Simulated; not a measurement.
Consider O vacancy in theta Al2O3, neutral cell. Calculation: PBE, PAW (plane waves to 420 eV).

Settings: 120 host sites, the relaxed PBE lattice, the Γ point alone, smearing 0.01 eV, spin-restricted, no image-charge correction. No zero-point or tunnelling terms. The host's phase is taken as given; its stability against other phases was not computed. The charge state is imposed; whether it is stable for some Fermi level was not computed. Forms of the defect that were not tried may lie lower. The start lies 0.29 eV above the lowest site run (PBE).

Barriers: single points on a 2×2×2 k-point mesh shifted by half a step at the bands' geometries (they differ from the bands' own by up to 0.34 eV, and are uncertain by about as much).

Relaxed starting cell (atoms counted from 1):

```
CELL_PARAMETERS angstrom
     11.93380     0.00000     0.00000
      0.00000     8.82269     0.00000
     -2.74920     0.00000    11.00407
ATOMIC_POSITIONS crystal
  Al 0.09018 0.99987 0.39762
  Al 0.09857 0.99982 0.91422
  Al 0.09020 0.33315 0.39843
  Al 0.08937 0.33187 0.89700
  Al 0.09020 0.66656 0.39841
  Al 0.08933 0.66788 0.89699
  Al 0.41050 0.16639 0.10137
  Al 0.40922 0.16642 0.60127
  Al 0.40985 0.49988 0.10193
  Al 0.40988 0.49988 0.60214
  Al 0.41050 0.83336 0.10137
  Al 0.40920 0.83336 0.60124
  Al 0.15666 0.16880 0.15790
  Al 0.15758 0.16584 0.66013
  Al 0.15734 0.49991 0.15839
  Al 0.15783 0.49988 0.65849
  Al 0.15671 0.83114 0.15773
  Al 0.15759 0.83389 0.66012
  Al 0.34221 0.99990 0.33978
  Al 0.34151 0.99987 0.84072
  Al 0.34198 0.33373 0.34158
  Al 0.34228 0.33335 0.84117
  Al 0.34198 0.66604 0.34156
  Al 0.34230 0.66639 0.84117
  O  0.15993 0.99987 0.55460
  O  0.15986 0.33422 0.05397
  O  0.16004 0.33286 0.55481
  O  0.15988 0.66554 0.05395
  O  0.16006 0.66689 0.55480
  O  0.33935 0.16605 0.44390
  O  0.34038 0.16657 0.94526
  O  0.33957 0.49988 0.44530
  O  0.34056 0.49987 0.94535
  O  0.33934 0.83373 0.44389
  O  0.34040 0.83317 0.94525
  O  0.17210 0.99991 0.27951
  O  0.17392 0.99986 0.78570
  O  0.17350 0.33295 0.28346
  O  0.17384 0.33345 0.78381
  O  0.17351 0.66678 0.28346
  O  0.17385 0.66630 0.78384
  O  0.32466 0.16460 0.21345
  O  0.32632 0.16669 0.71586
  O  0.32609 0.49989 0.21615
  O  0.32642 0.49988 0.71609
  O  0.32470 0.83520 0.21349
  O  0.32633 0.83305 0.71586
  O  0.49531 0.99988 0.12874
  O  0.49431 0.99989 0.62757
  O  0.49483 0.33326 0.12898
  O  0.49441 0.33295 0.62781
  O  0.49483 0.66649 0.12897
  O  0.49440 0.66683 0.62780
  O  0.00543 0.16650 0.37045
  O  0.00596 0.16398 0.87307
  O  0.00544 0.49987 0.37109
  O  0.00516 0.49987 0.87085
  O  0.00544 0.83324 0.37046
  O  0.00591 0.83573 0.87306
  Al 0.58995 0.16651 0.39759
  Al 0.59013 0.16640 0.89740
  Al 0.58975 0.49987 0.39755
  Al 0.59014 0.49984 0.89761
  Al 0.58998 0.83325 0.39759
  Al 0.59014 0.83331 0.89739
  Al 0.90894 0.99986 0.10159
  Al 0.91092 0.99984 0.60347
  Al 0.90925 0.33341 0.10150
  Al 0.91001 0.33326 0.60203
  Al 0.90928 0.66634 0.10151
  Al 0.91002 0.66645 0.60203
  Al 0.65802 0.99986 0.15826
  Al 0.65771 0.99988 0.65831
  Al 0.65784 0.33321 0.15831
  Al 0.65777 0.33296 0.65834
  Al 0.65784 0.66652 0.15831
  Al 0.65775 0.66677 0.65832
  Al 0.84234 0.16635 0.34195
  Al 0.84314 0.16566 0.84144
  Al 0.84229 0.49987 0.34143
  Al 0.84229 0.49987 0.84096
  Al 0.84235 0.83337 0.34195
  Al 0.84312 0.83405 0.84144
  O  0.65969 0.16663 0.05441
  O  0.65965 0.16652 0.55409
  O  0.65986 0.49985 0.05443
  O  0.65953 0.49986 0.55414
  O  0.65966 0.83309 0.05441
  O  0.65964 0.83323 0.55409
  O  0.84111 0.99986 0.44611
  O  0.83838 0.99986 0.94547
  O  0.84050 0.33326 0.44522
  O  0.83995 0.33315 0.94495
  O  0.84048 0.66647 0.44522
  O  0.83993 0.66656 0.94497
  O  0.67391 0.16653 0.28395
  O  0.67359 0.16664 0.78330
  O  0.67370 0.49986 0.28382
  O  0.67354 0.49985 0.78337
  O  0.67392 0.83321 0.28395
  O  0.67359 0.83307 0.78328
  O  0.82630 0.99985 0.21625
  O  0.82596 0.99986 0.71603
  O  0.82624 0.33314 0.21591
  O  0.82637 0.33319 0.71585
  O  0.82625 0.66661 0.21591
  O  0.82634 0.66652 0.71583
  O  0.99457 0.16616 0.12782
  O  0.99497 0.16701 0.62896
  O  0.99453 0.49986 0.12866
  O  0.99493 0.49986 0.62838
  O  0.99460 0.83357 0.12779
  O  0.99498 0.83268 0.62899
  O  0.50479 0.99988 0.37020
  O  0.50504 0.99986 0.87089
  O  0.50455 0.33302 0.37063
  O  0.50526 0.33317 0.87095
  O  0.50456 0.66672 0.37064
  O  0.50528 0.66652 0.87096
```

End state 1 differs by these moves (Å; atoms that move under 0.08 Å are left out):

| atom | element | Δx | Δy | Δz |
|---|---|---|---|---|
| 2 | Al | -0.06 | 0.01 | -0.19 |
| 4 | Al | 0.06 | 0.01 | 0.19 |
| 26 | O | 0.00 | -2.96 | 0.00 |

Predict the forward and backward barriers to end state 1 from PBE, PAW.

forward 3.13 eV, backward 3.13 eV; at the saddle point atom 26 has neighbours Al at 1.78, 2 Al at 1.92 Å. The saddle point's order was not checked, and it lies on a symmetry element of the cell, where a band can be held.

End state 2 differs by these moves (Å; atoms that move under 0.08 Å are left out):

```
atom  element     Δx     Δy     Δz
----  -------  -----  -----  -----
2          Al  -0.11   0.13  -0.20
4          Al  -0.05  -0.12  -0.01
55          O   1.32  -1.44   1.99
79         Al  -0.08   0.01  -0.02
```

Give the forward and backward barriers to end state 2 at the level PBE, PAW.

forward 3.74 eV, backward 4.03 eV; at the saddle point atom 55 has neighbours Al at 1.69, Al at 1.92, Al at 1.96 Å. The saddle point's order was not checked.

End state 3 differs by these moves (Å; atoms that move under 0.08 Å are left out):

```
atom  element     Δx     Δy     Δz
----  -------  -----  -----  -----
2          Al  -0.06   0.00  -0.19
7          Al  -0.16   0.00   0.10
42          O  -1.53  -1.46  -1.76
```

Estimate the forward and backward barriers to end state 3 that PBE, PAW returns for this input.

forward 3.61 eV, backward 3.42 eV; at the saddle point atom 42 has neighbours Al at 1.78, Al at 1.88 Å. The saddle point's order was not checked.

End state 4 differs by these moves (Å; atoms that move under 0.08 Å are left out):

```
atom  element     Δx    Δy     Δz
----  -------  -----  ----  -----
1          Al   0.15  0.00  -0.09
2          Al  -0.06  0.00  -0.18
36          O   0.45  0.00  -2.44
```

Predict the forward and backward barriers to end state 4 from PBE, PAW.

forward 3.86 eV, backward 3.68 eV; at the saddle point atom 36 has neighbours 2 Al at 1.70 Å. The saddle point's order was not checked, and it lies on a symmetry element of the cell, where a band can be held.

End state 5 differs by these moves (Å; atoms that move under 0.08 Å are left out):

```json
[
 {"atom": "2", "element": "Al", "Δx": "-0.07", "Δy": "0.00", "Δz": "-0.19"},
 {"atom": "13", "element": "Al", "Δx": "0.08", "Δy": "-0.02", "Δz": "0.03"},
 {"atom": "66", "element": "Al", "Δx": "0.07", "Δy": "0.13", "Δz": "0.02"},
 {"atom": "68", "element": "Al", "Δx": "0.06", "Δy": "-0.13", "Δz": "0.02"},
 {"atom": "108", "element": "O", "Δx": "2.13", "Δy": "-1.44", "Δz": "-0.80"}
]
```

Predict the forward and backward barriers to end state 5 from PBE, PAW.

forward 3.22 eV, backward 3.51 eV; at the saddle point atom 108 has neighbours Al at 1.76, Al at 1.82, Al at 2.15 Å. The saddle point's order was not checked.
